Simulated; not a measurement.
**ZnCu2SnSe4: point defects**

Base system: an 8-atom supercell of ZnCu2SnSe4 (space group I-4, No. 82; a = 5.699 Å, c = 11.382 Å) at its relaxed geometry.

One neutral defect a cell, atoms relaxed at fixed cell.

Level of theory: DFT with r2SCAN, PAW potentials and a 500 eV plane-wave cutoff, spin-orbit coupling left out, earlier PAW set.

```csv
variant,pressure,largest displacement of a host atom from its site in the perfect cell
perfect supercell,0.0 GPa,–
Sn vacancy,-2.3 GPa,0.20 Å
Sn on a Cu site (antisite),6.0 GPa,0.85 Å
Sn on a Zn site (antisite),5.0 GPa,0.65 Å
Cu interstitial (started 2.35 Å from the nearest host atom),5.7 GPa,0.31 Å
```

The cell is small, so the values are those of an ordered compound at a high defect concentration; dilute-limit values will differ. A case with no gap was solved on a k-mesh chosen for an insulator, which is coarse for it. The final runs are not spin-polarised.
